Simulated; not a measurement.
Start from HgS in the zinc blende structure (space group F-43m, No. 216).

```
CELL_PARAMETERS angstrom
      0.00000     2.93793     2.93793
      2.93793     0.00000     2.93793
      2.93793     2.93793     0.00000
ATOMIC_POSITIONS crystal
  Hg 0.00000 0.00000 0.00000
  S  0.25000 0.25000 0.25000
```

Cartesian axes are those of the cell as printed.

The values are results of plane-wave PAW DFT at the PBEsol level (unnamed code 420 eV), no SOC, not measurements.

Before the change:

```
Quantity    Value
--------  -------
Pressure  0.0 GPa
```

Modification: the cell is compressed by 3.00 % along z with no lateral relaxation; the atoms relax in the strained cell.

Question: What does the calculation give for the pressure, valley order and energy relative to the base after the change?

Answer: The pressure (mean of the normal stresses, compression positive) goes from zero to 2.0 GPa; the valley order (the lowest conduction-band minima on the path, energy above the VBM, named in the base's zone) amounts to Γ 0.04 eV; L along [1-11] 1.48 eV; the energy grows by 5.2 meV/atom.

Spin-orbit coupling, missing from the scalar runs, can matter with Hg. No phonon test of stability was made. The final runs are not spin-polarised. In the unstrained cell the filled and empty bands touch at Γ. The 0.04 eV at Γ after the change is counted from the highest filled level on the sampled path, which lies one path point away from Γ. The bands may cross between these two points, so it is no sign of a gap.
